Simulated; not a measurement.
**HfO2: O → F**

Base system: HfO₂ (space group Pca2_1, No. 29; a = 5.2467 Å, b = 5.0304 Å, c = 5.0595 Å).

It is then changed as follows: full substitution O → F; the structure is relaxed again.

Method: r2SCAN, PAW, cutoff 500 eV, without spin-orbit coupling. Γ-centred 10×10×7 mesh, Fermi–Dirac width 0.05 eV, for the changed cell.

The volume per atom rises by 4.24 Å³ (11.13 Å³ → 15.37 Å³) and the band gap goes from 4.97 eV to zero.

Spin-orbit coupling, missing from the scalar runs, can matter with Hf. Stability against distortions was not tested. As relaxed here, HfF2 is a hypothetical phase, not in the database extracts checked. The final runs are not spin-polarised. HfF2 (to Cmcm) changed shape or symmetry markedly on relaxing and may have left the parent's structure type. This is not the structure that HfO2 has at room temperature and ambient pressure. A zero or small gap of HfF2 can be the functional's error rather than a property of the material.
